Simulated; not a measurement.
A computed series for Ti: response to strain

Take Ti in the hcp (Mg type) structure (space group P6_3/mmc, No. 194; a = 2.940 Å, c = 4.654 Å; relaxed with 0.1 eV smearing) as the base. Axes: x lies along a and z along c of the hexagonal cell.

Strains are applied to the cell and any free atomic positions relax.

Calculations: PBE (PAW; 420 eV plane waves; no spin-orbit coupling).

Notes on the quantities. energy relative to the base: free energy F.

```csv
uniaxial strain ε_xx (%),energy relative to the base (meV/atom)
0,0.0
0.5,0.2
1,0.9
1.5,1.9
2,3.4
2.5,?
3,7.4
```

Fit ΔE = Aε² + Bε³ (ε in %) to the rows shown and predict the withheld row.

Least squares on the printed values gives A = 0.894 and B = -0.024 meV/atom (largest residual 0.0 meV/atom); this predicts 5.2 meV/atom, and the run gives 5.2 meV/atom, in agreement.

Stability against distortions was not tested. All final runs are without spin polarisation.
